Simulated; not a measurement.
A set of related cells and their size of the site moment on Ti.

Cell A: a supercell of 16 sites of Si (diamond, Fd-3m) with Ti off the lattice sites (10 Si at 2.44–2.77 Å), k-point mesh 5×5×5.
```
CELL_PARAMETERS angstrom
      7.73573     0.00000     0.00000
      3.86787     6.69934     0.00000
      3.86787     2.23311     6.31620
ATOMIC_POSITIONS crystal
  Si 0.12841 0.12159 0.12159
  Si 0.99671 0.00110 0.00110
  Si 0.12841 0.12159 0.62841
  Si 0.00358 0.98926 0.50358
  Si 0.12841 0.62841 0.12159
  Si 0.00358 0.50358 0.98926
  Si 0.12500 0.62500 0.62500
  Si 0.00358 0.50358 0.50358
  Si 0.62500 0.12500 0.12500
  Si 0.50110 0.00110 0.00110
  Si 0.62159 0.12159 0.62841
  Si 0.50110 0.00110 0.49671
  Si 0.62159 0.62841 0.12159
  Si 0.50110 0.49671 0.00110
  Si 0.62159 0.62841 0.62841
  Si 0.48926 0.50358 0.50358
  Ti 0.87500 0.37500 0.37500
```

Cell B: a supercell of 64 sites of Si (diamond, Fd-3m) with Ti off the lattice sites (10 Si at 2.48–2.77 Å), k-point mesh 2×2×2.
```yaml
crystal:
  lattice:
    - [10.93998, 0.00000, 0.00000]
    - [0.00000, 10.93998, 0.00000]
    - [0.00000, 0.00000, 10.93998]
  atoms:
    - { symbol: Si, position: [0.99996, 0.00004, 0.00004] }
    - { symbol: Si, position: [0.87889, 0.62889, 0.12111] }
    - { symbol: Si, position: [0.00090, 0.75090, 0.25124] }
    - { symbol: Si, position: [0.87519, 0.87500, 0.87500] }
    - { symbol: Si, position: [0.24910, 0.99910, 0.25124] }
    - { symbol: Si, position: [0.12500, 0.62519, 0.87500] }
    - { symbol: Si, position: [0.25004, 0.74996, 0.00004] }
    - { symbol: Si, position: [0.12500, 0.87500, 0.12481] }
    - { symbol: Si, position: [0.00090, 0.99910, 0.49876] }
    - { symbol: Si, position: [0.87525, 0.62525, 0.62525] }
    - { symbol: Si, position: [0.99996, 0.74996, 0.74996] }
    - { symbol: Si, position: [0.87448, 0.87500, 0.37500] }
    - { symbol: Si, position: [0.25004, 0.00004, 0.74996] }
    - { symbol: Si, position: [0.12500, 0.62448, 0.37500] }
    - { symbol: Si, position: [0.24910, 0.75090, 0.49876] }
    - { symbol: Si, position: [0.12500, 0.87500, 0.62519] }
    - { symbol: Si, position: [0.00090, 0.49876, 0.99910] }
    - { symbol: Si, position: [0.87525, 0.12475, 0.12475] }
    - { symbol: Si, position: [0.99989, 0.24939, 0.24939] }
    - { symbol: Si, position: [0.87448, 0.37500, 0.87500] }
    - { symbol: Si, position: [0.25011, 0.50061, 0.24939] }
    - { symbol: Si, position: [0.12500, 0.12481, 0.87500] }
    - { symbol: Si, position: [0.24910, 0.25124, 0.99910] }
    - { symbol: Si, position: [0.12500, 0.37500, 0.12552] }
    - { symbol: Si, position: [0.99989, 0.50061, 0.50061] }
    - { symbol: Si, position: [0.87889, 0.12111, 0.62889] }
    - { symbol: Si, position: [0.00090, 0.25124, 0.75090] }
    - { symbol: Si, position: [0.87807, 0.37500, 0.37500] }
    - { symbol: Si, position: [0.24910, 0.49876, 0.75090] }
    - { symbol: Si, position: [0.12500, 0.12552, 0.37500] }
    - { symbol: Si, position: [0.25011, 0.24939, 0.50061] }
    - { symbol: Si, position: [0.12500, 0.37500, 0.62448] }
    - { symbol: Si, position: [0.50124, 0.99910, 0.99910] }
    - { symbol: Si, position: [0.37475, 0.62525, 0.12475] }
    - { symbol: Si, position: [0.49939, 0.74989, 0.24939] }
    - { symbol: Si, position: [0.37481, 0.87500, 0.87500] }
    - { symbol: Si, position: [0.75061, 0.00011, 0.24939] }
    - { symbol: Si, position: [0.62500, 0.62448, 0.87500] }
    - { symbol: Si, position: [0.74876, 0.75090, 0.99910] }
    - { symbol: Si, position: [0.62500, 0.87500, 0.12552] }
    - { symbol: Si, position: [0.49939, 0.00011, 0.50061] }
    - { symbol: Si, position: [0.37111, 0.62889, 0.62889] }
    - { symbol: Si, position: [0.50124, 0.75090, 0.75090] }
    - { symbol: Si, position: [0.37552, 0.87500, 0.37500] }
    - { symbol: Si, position: [0.74876, 0.99910, 0.75090] }
    - { symbol: Si, position: [0.62500, 0.62807, 0.37500] }
    - { symbol: Si, position: [0.75061, 0.74989, 0.50061] }
    - { symbol: Si, position: [0.62500, 0.87500, 0.62448] }
    - { symbol: Si, position: [0.49939, 0.50061, 0.00011] }
    - { symbol: Si, position: [0.37111, 0.12111, 0.12111] }
    - { symbol: Si, position: [0.49428, 0.24428, 0.24428] }
    - { symbol: Si, position: [0.37552, 0.37500, 0.87500] }
    - { symbol: Si, position: [0.75572, 0.50572, 0.24428] }
    - { symbol: Si, position: [0.62500, 0.12552, 0.87500] }
    - { symbol: Si, position: [0.75061, 0.24939, 0.00011] }
    - { symbol: Si, position: [0.62500, 0.37500, 0.12193] }
    - { symbol: Si, position: [0.49428, 0.50572, 0.50572] }
    - { symbol: Si, position: [0.37475, 0.12475, 0.62525] }
    - { symbol: Si, position: [0.49939, 0.24939, 0.74989] }
    - { symbol: Si, position: [0.37193, 0.37500, 0.37500] }
    - { symbol: Si, position: [0.75061, 0.50061, 0.74989] }
    - { symbol: Si, position: [0.62500, 0.12193, 0.37500] }
    - { symbol: Si, position: [0.75572, 0.24428, 0.50572] }
    - { symbol: Si, position: [0.62500, 0.37500, 0.62807] }
    - { symbol: Ti, position: [0.62500, 0.37500, 0.37500] }
```

Computed with an electronic-structure code (plane waves, PAW), the program's default PAW set, cutoff 420 eV, 500 eV for r2SCAN. The structures are at rest with PBE, within the held lattices; other levels are single points on them. HSE06 runs on a coarser k-point mesh in A and on the same 2×2×2 mesh in B. Some cells are metallic or hold partly filled levels, where a hybrid on a coarse mesh is less sure. Neutral cells; Fermi-Dirac smearing of at most 0.05 eV in the solids, energies taken to zero width. The lattices are those relaxed with PBE, so at other levels the solids can be strained, which adds to the spread. Larger cells are relaxed from a start prepared with the learned potential CHGNet till forces fall under 0.03 eV/Å, which some starts already meet. The structures are the rest points that the relaxations reached, not proven lowest. No search over spin orders was made beyond those shown. No correction for cell size. A dispersion term ran beside these levels; it doesn't touch the electrons. Spin density integrated in a sphere around each atom; mean over the atoms, with the range where they differ.

Q: Give the size of the site moment on Ti (μB) at the level PBE, cell by cell.

A: 
| system | PBE |
|---|---|
| A | 0.45 |
| B | 0.93 |

With PBE the value of B exceeds that of A by 0.48 μB.

Q: And at the other levels?

A: 
```csv
cell,r2SCAN,HSE06
A,1.09,1.25
B,1.14,1.24
```

With r2SCAN the value differs by no more than 0.05 μB between the cells. With HSE06 the value differs by no more than 0.01 μB between the cells.

The program is an electronic-structure code.
